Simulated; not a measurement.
For Ge (model structure, started from the C4 type, I4₁32, No. 214, 4 atoms in the cell), LDA (plane waves, PAW) gives:

- lattice constant a: 6.722 Å
- cohesive energy: 3.58 eV/atom

Question: What does r²SCAN+rVV10 (PAW) give for the same quantities?

Answer: 
- lattice constant a: 6.748 Å (increases by 0.4 %)
- cohesive energy: 2.97 eV/atom (decreases by 0.61 eV/atom)

Changes are worked out from the printed values.

Unless a cell is named, each level is at its own relaxed cell (LDA 37.96, r²SCAN+rVV10 38.40 Å³/atom).

The program's density-functional and Hartree–Fock values are scalar-relativistic unless marked +SOC, with PAW data made under PBE.

A model structure was made by putting elements into a prototype or built by hand; it is no filed structure, need not be a known phase, and can be a saddle point held by its symmetry.
